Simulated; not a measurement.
## The (510) surface of germanium, 2 pairs of surface atoms bonded, H on 5 of 6 dangling bonds, none on a paired Ge at depth 0.0 Å (bottom of the slab: built like the top, H on every dangling bond, free)

Calculation: PBE (plane waves to 420 eV, PAW).

Model: 49-atom slab, 13.0 Å thick at the start with caps and adatoms (thin: gaps and levels are the slab's own), 5x2x1 mesh, Fermi-Dirac 0.025 eV, dipole correction, 6 atoms held, the rest relaxed; no symmetry held; spin-polarised; orders that need a larger cell were not tried, no spin-orbit, no U. In PBE it lies 0.02 eV a 1x1 cell over the lowest computed structure of the same composition (2 pairs of surface atoms bonded, H on 5 of 6 dangling bonds, none on a one-bond Ge at depth 1.1 Å).

```json
{
  "energy_released_by_relaxation": "1.15 eV (whole slab, both faces, from a built start with the surface pairs already bonded and H in place, not from a bulk cut)",
  "magnetic_moment_of_the_cell": "1.00 μB",
  "cost": "around 110 core-minutes (rough)"
}
```
